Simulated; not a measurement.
A structure of ZrSe2 on InS (ZrSe2 octahedral (1T); the planes next to the gap being S below and Se above; InS a predicted or substrate-bound sheet, here free; layers strained to one cell) off equilibrium:

```yaml
crystal:
  lattice:
    - [3.87341, 0.00000, 0.00000]
    - [-1.93670, 3.35447, 0.00000]
    - [0.00000, 0.00000, 29.46000]
  atoms:
    - { symbol: S, position: [0.66667, 0.33333, 0.30550] }
    - { symbol: In, position: [0.33333, 0.66667, 0.34589] }
    - { symbol: In, position: [0.33333, 0.66667, 0.44162] }
    - { symbol: S, position: [0.66667, 0.33333, 0.48201] }
    - { symbol: Se, position: [0.00000, 0.00000, 0.58724] }
    - { symbol: Zr, position: [0.66667, 0.33333, 0.64087] }
    - { symbol: Se, position: [0.33333, 0.66667, 0.69450] }
```

Calculation: PBE (plane waves to 420 eV, PAW). Scalar-relativistic, without spin–orbit coupling. Its k-point mesh 9×9×1, Fermi–Dirac width 0.01 eV. A dipole correction is on.

Problem. What forces act on the atoms (eV/Å, in the order given)?

Solution. 
```csv
atom,Fx,Fy,Fz
S1,0.000,0.000,-0.097
In2,0.000,0.000,0.068
In3,0.000,0.000,-0.107
S4,0.000,0.000,0.017
Se5,0.000,0.000,0.374
Zr6,0.000,0.000,0.036
Se7,0.000,0.000,-0.290
```
